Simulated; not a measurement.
## A computed series for TeO2: pressure series

The parent structure is TeO2 (space group P2_12_12_1, No. 19; a = 4.996 Å, b = 4.999 Å, c = 7.653 Å).

Cell and atoms are relaxed at each pressure.

Computed with PBE (PAW; 420 eV plane waves; no SOC), earlier PAW set.

```csv
variant,volume per atom,gap character
base,15.93 Å³,"indirect, Y–Γ (60 % along) → k = (0.167, 1/3, 0) in the run's primitive reciprocal basis"
pressure 2.1 GPa,15.00 Å³,"indirect, k = (1/3, 0, 1/4) in the run's primitive reciprocal basis → M–Γ (50 % along)"
pressure 4.5 GPa,14.31 Å³,"indirect, k = (1/3, 0, 1/4) in the run's primitive reciprocal basis → M–Γ (50 % along)"
pressure 30 GPa,11.07 Å³,"indirect, k = (-1/2, 0, 1/4) in the run's primitive reciprocal basis → k = (0, 1/3, 1/4) in the run's primitive reciprocal basis"
```

From pressure 30 GPa on, the axis ratios lie over 15 % from the base's, so the cell there is far from its starting form. With Te present, leaving out spin-orbit coupling can change the band edges. Load acts through the strain it causes; cell and atoms are relaxed under it. No phonon test of stability was made. No other phases were tried under pressure. Along this pressure series the structure jumps between pressure 9 GPa and pressure 15 GPa; cells beyond that are another form of it. Labels are those of the standard path for the cell's own space group.
